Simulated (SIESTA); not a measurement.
Worked example: relaxation of the atoms of InAs (R3m, 2 atoms in the cell) in SIESTA.

Method of the run: LDA PW92, numerical atomic orbitals TZP, PseudoDojo LDA standard norm-conserving potentials (rewritten from UPF to PSML) run with SIESTA.

The change in words: one atom moved by 0.15 angstrom; MD.TypeOfRun: default → CG; MD.Steps: default → 40; MD.MaxForceTol: default → 0.03 eV/Ang. Reference geometry:
```
InAs
1.0
    0.00000     3.02091     3.02091
    3.02091     0.00000     3.02091
    3.02091     3.02091     0.00000
In As
1 1
Direct
  0.00000   0.00000   0.00000
  0.25000   0.25000   0.25000
```

Reference input (self-consistent single point, DFT, LDA PW92, numerical atomic orbitals TZP, PseudoDojo LDA standard norm-conserving potentials (rewritten from UPF to PSML)): XC.functional = LDA; XC.authors = PW92; potentials = PseudoDojo LDA standard; PAO.BasisSize = TZP; PAO.EnergyShift = 0.01 Ry; MeshCutoff = 300 Ry; kgrid.MonkhorstPack = 6 6 6; OccupationFunction = FD; ElectronicTemperature = 50 meV; MaxSCFIterations = 150; SCF.Mixer.Method = Pulay; SCF.Mixer.Weight = 0.1. This run's input differs from it in these lines:

```diff
@@ -18,3 +18,3 @@
 %block AtomicCoordinatesAndAtomicSpecies
-     0.000000000    0.000000000    0.000000000  1
+     0.163656798    0.163656798    0.163656798  1
      2.854346274    2.854346274    2.854346274  2
@@ -41,2 +41,5 @@
 Diag.ParallelOverK           true
+MD.TypeOfRun                 CG
+MD.Steps                     40
+MD.MaxForceTol               0.03 eV/Ang
 WriteForces                  true
```

Output (repeated stretches shortened):

```
        iscf     Eharris(eV)        E_KS(eV)     FreeEng(eV)     dDmax    Ef(eV) dHmax(eV)
   scf:    1    -4684.359164    -4684.376243    -4684.377149  1.575996 -4.085562  4.520655
   scf:    2    -4684.674991    -4684.529738    -4684.530632  0.042357 -4.084960  3.714136
   scf:    3    -4684.966913    -4684.801423    -4684.802123  0.110253 -4.005988  0.874366
   scf:    4    -4684.815437    -4684.811976    -4684.812680  0.048010 -4.105861  0.389829
   scf:    5    -4684.815820    -4684.814046    -4684.814750  0.006090 -4.105160  0.198989
   scf:    6    -4684.815165    -4684.814751    -4684.815456  0.006486 -4.085459  0.017111
   scf:    7    -4684.814759    -4684.814758    -4684.815463  0.000719 -4.090576  0.005264
   scf:    8    -4684.814760    -4684.814759    -4684.815464  0.000118 -4.089223  0.001702
   scf:    9    -4684.814759    -4684.814759    -4684.815464  0.000029 -4.089170  0.000872
SCF Convergence by DM+H criterion
max |DM_out - DM_in|         :     0.0000288243
max |H_out - H_in|      (eV) :     0.0008724249
SCF cycle converged after 9 iterations

Using DM_out to compute the final energy and forces

siesta: E_KS(eV) =            -4684.8148

siesta: E_KS - E_eggbox =     -4684.8148

siesta: Atomic forces (eV/Ang):
     1   -0.841312   -0.841312   -0.841312
     2    0.842828    0.842828    0.842828
   Tot    0.001515    0.001515    0.001515
   Max    0.842828
   Res    0.842070    sqrt( Sum f_i^2 / 3N )
   Max    0.842828    constrained

Stress tensor Voigt[x,y,z,yz,xz,xy] (kbar):       -3.15       -3.15       -3.15      -25.51      -25.51      -25.51
(Free)E + p*V (eV/cell)    -4684.7071
Target enthalpy (eV/cell)    -4684.8155

                        Begin CG opt. move =      1

   [... lines left out ...]
outcell: Cell volume (Ang**3)        :     55.1370
        iscf     Eharris(eV)        E_KS(eV)     FreeEng(eV)     dDmax    Ef(eV) dHmax(eV)
siesta: FreeEng =     -4684.915003
siesta: Cell volume =         55.137028 Ang**3
siesta:          -3.07257414         -3.12297937  kBar
   [... lines left out ...]
   2 14.542   1.136  -0.017   0.404   0.285   0.285   0.285   0.098   0.098
              0.098   0.560   0.560   0.560   2.003   2.003   2.005   2.003

              2.005   0.036   0.036   0.031   0.036   0.031

mulliken: Qtot =       28.000

Mulliken Atomic Populations:
Atom #   charge [q] valence [e]  Species
     1    -0.457989   13.457989  In
     2     0.457989   14.542011  As
 Total    -0.000000
```

The run converged. 

Summary of the result:
* **Free energy E − TS**: -4684.9150 eV
* **Fermi level (on the code's own zero)**: -4.23 eV
* **Pressure**: -0.31 GPa
* **Largest force (vector length)**: 0.002 eV/Å
* **Relaxation steps**: 2

The starting cell has typed, rounded lattice constants, without a prior relaxation at this level. Its lattice was rescaled by up to half a per cent. For this run, on top of that: one atom moved by 0.15 angstrom. Values carry the incompleteness of an atom-centred basis. The run gives no clean gap (levels at the Fermi energy touch, overlap or are partly filled at this smearing), which alone does not show that the compound is a metal.

Cost on one core of a shared machine: roughly 40 s.
